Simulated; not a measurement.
The starting structures come from a database of crystals and need not be the phases stable at ambient conditions.

 Where the default PAW files enter, the runs use the earlier of the program's two default sets.

By LDA and PBEsol, the system below comes out a metal.

Given:

```
CELL_PARAMETERS angstrom
      2.84946     0.00000     0.00000
     -1.42473     2.46770     0.00000
      0.00000     0.00000    11.39820
ATOMIC_POSITIONS crystal
  Mo 0.00000 0.00000 0.25000
  Mo 0.00000 0.00000 0.75000
  Mo 0.00000 0.00000 0.50000
  Mo 0.00000 0.00000 0.00000
  N  0.33333 0.66667 0.36985
  N  0.66667 0.33333 0.63015
  N  0.66667 0.33333 0.86985
  N  0.33333 0.66667 0.13015
```

Space group of this cell: P6_3/mmc. The cell is taken as given; by PBEsol its mean pressure is -7.6 GPa.

The current runs along the normal of the first two printed vectors, the (001) plane. All runs by the program, plane waves and PAW, without spin-orbit coupling; the base is PBEsol.

```csv
run,mean pressure (GPa),"G/A, both spins (10¹⁵ S/m²)"
base,-7.6,0.45
all lengths scaled by 0.98,16.8,0.44
all lengths scaled by 1.02,-25.8,0.45
lda in place of pbesol,-13.8,0.45
"lengths across the current scaled by 0.98, ions clamped",7.2,[?]
"lengths across the current scaled by 1.02, ions clamped",-19.6,0.44
"lengths along the current scaled by 0.97, ions clamped",5.2,0.46
```

Q: Some entries are withheld; supply them.

A: 
- lengths across the current scaled by 0.98, ions clamped, G/A, both spins (10¹⁵ S/m²): 0.51
